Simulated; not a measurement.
Run on the (001) slab of La (cut from a parent of space group no. 194; 4 atoms in the cell): zone-centre phonon calculation.

Method: PBE, PAW files (plane waves).

```yaml
crystal:
  lattice:
    - [3.78796, 0.00000, 0.00000]
    - [-1.89398, 3.28047, 0.00000]
    - [0.00000, 0.00000, 25.03100]
  atoms:
    - { symbol: La, position: [0.00000, 0.00000, 0.68040] }
    - { symbol: La, position: [0.00000, 0.00000, 0.43987] }
    - { symbol: La, position: [0.33333, 0.66667, 0.31960] }
    - { symbol: La, position: [0.66667, 0.33333, 0.56013] }
```

Reference input (self-consistent single point, DFT, PBE, plane waves, PAW files): basis.ecutwfc = 420 eV; kpoints.mp_grid.grid = 13 13 1; hamiltonian.xc = pbe; hamiltonian.pseudopotentials = {kind: paw} (an earlier, softer set of the program's PAW files); scf.occupations.method = gaussian; scf.occupations.width = 0.05 eV. This run's input differs from it in these lines:

Input:
```diff
@@ -14,3 +14,3 @@
 kpoints:
-  mp_grid: { grid: [13, 13, 1] }
+  mp_grid: { grid: [8, 8, 1] }
 hamiltonian:
@@ -20,6 +20,4 @@
   occupations: { method: gaussian, width: 0.05 eV }
-output:
-  forces: true
-  eigenvalues: true
-  stress: true
+phonons:
+  method: dfpt
```

The program printed (abridged):

```
SCF iter   1: F=—  HF=-25002.757442 eV  |F-HF|=—  |Δ(HF+E_count)|=         —  Δρ=2.07e-2  dr2=3.09e1  ethr=3.10e-3  ⟨swp⟩=9.9  Hψ=3767  notcnv=0
all-band conjugate gradients solve this SCF's bands
preconditioner: auto → LDOS
SCF iter   2: F=—  HF=-25002.890356 eV  |F-HF|=—  |Δ(HF+E_count)|=   1.33e-1  Δρ=2.80e-2  dr2=8.87e1  ethr=3.10e-3  ⟨swp⟩=13.9  Hψ=4008  notcnv=0  defer=33  recentre
   [... lines left out ...]
SCF iter  15: F=—  HF=-25000.095809 eV  |F-HF|=—  |Δ(HF+E_count)|=   1.83e-9  Δρ=3.73e-7  dr2=6.92e-9  ethr=3.84e-11  ⟨swp⟩=2.1  Hψ=737  notcnv=0  defer=3
SCF iter  16: F=—  HF=-25000.095809 eV  |F-HF|=—  |Δ(HF+E_count)|=  7.64e-11  Δρ=9.93e-8  dr2=9.72e-11  ethr=1.57e-11  ⟨swp⟩=1.5  Hψ=598  notcnv=0  defer=3
SCF iter  17: F=—  HF=-25000.095809 eV  |F-HF|=—  |Δ(HF+E_count)|=  1.46e-11  Δρ=5.29e-8  dr2=8.57e-11  ethr=1.00e-12  ⟨swp⟩=3.2  Hψ=896  notcnv=0  defer=3
SCF iter  18: F=-25000.095809 eV  HF=-25000.095809 eV  |F-HF|=7.28e-12  |Δ(HF+E_count)|=  1.09e-11  Δρ=1.28e-8  dr2=2.91e-12  ethr=1.00e-12  ⟨swp⟩=24.1  Hψ=5951  notcnv=0
SCF 1 converged in 18 iterations: F = -25000.095809 eV  dr2 = 2.91e-12
DFPT response loops at Γ: preconditioner auto → none (partly filled bands, converged f_vac=0.440); β = 0.50; Broyden in place of MSR1
Free energy (F): -25000.095809 eV
Internal energy: -25000.091240 eV  (E = F + TS)
E sigma→0 (E₀):  -25000.093524 eV
Entropy (-TS):   -0.004568 eV (-1.142 meV/atom)
Fermi energy:    3.772836 eV
--- Phonons (Γ-DFPT): 8 representative perturbations + reference, on 21 of 64 k-points (Σ response iterations 35) ---
  k mesh reduced under 2 symmetry operations, with k and −k counted as one. Each operation leaves every solved perturbation unchanged …
  ASR residual: 3.914e-4 → 0.000e0 eV/Å²; symmetrization residual: 1.365e-4 eV/Å²
  ASR residual per site (eV/Å²): 1.52e-4 2.63e-4 3.91e-4 2.78e-4
  Γ frequencies (cm⁻¹): 0.00 0.00 0.00 21.60 21.60 40.59 43.93 43.93 52.84 52.84 74.59 81.56
  non-analytic LO–TO correction: not included (Born effective charges unavailable; polar crystals: no LO–TO splitting at Γ)
```

The run converged in 18 iterations. 

Summary of the result:
* **Free energy E − TS (on the zero of these files)**: -25000.0958 eV
* **Fermi level (on the code's own zero)**: 3.77 eV
* **Zone-centre frequencies (cm⁻¹; negative means imaginary)**: 0, 0, 0, 22, 22, 41, 44, 44, 53, 53, 75, 82

The starting cell comes from a database of computed structures (which also holds hypothetical and non-ambient phases and stackings), without a prior relaxation at this level. The slab is cut from that crystal, and its faces are unrelaxed. Its lattice was rescaled in the plane by a random factor within 2.5 % of one. The two faces of this cut differ, and no dipole correction was used.

Cost on one core of a shared machine: roughly 6 min.
